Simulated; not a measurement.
The starting structures come from a database of crystals and need not be the phases stable at ambient conditions.

## Evanescent states of GaP (R-3m, a hypothetical polymorph with Ga–Ga and P–P bonds, not the ambient zincblende phase, 4 atoms a cell, 21.0 Å³ an atom, -2 GPa at this level) along the normal of (110) in hexagonal axes

Method: r2SCAN (plane waves, PAW).

The gap is the functional's own, uncorrected, and κ follows it; spin-orbit coupling is left out. Mid-gap values are interpolated between the computed energies.

Energies count from the valence-band top; κ is the least over a 6×6 mesh across the current.

```csv
E (eV),κ (1/Å),where
0.04,0.029,Γ
0.10,0.049,Γ
0.17,0.062,Γ
0.24,0.073,Γ
0.32,0.081,Γ
0.39,0.088,Γ
0.46,0.094,Γ
0.53,0.099,Γ
0.59,0.103,Γ
0.67,0.107,Γ
0.73,0.110,Γ
0.81,0.112,Γ
0.88,0.106,Γ
0.94,0.091,Γ
1.01,0.065,off Γ
```

**Question.** How thick must the barrier be to attenuate the transmission by 10^6 when the electrodes' Fermi level lies at 0.17 eV, and what attenuation does that film give at 0.67 eV?

**Answer.** d = 6 ln 10 / (2 × 0.062) = 111.4 Å. At 0.67 eV it gives 6 × 0.107/0.062 = 10.4 decades.
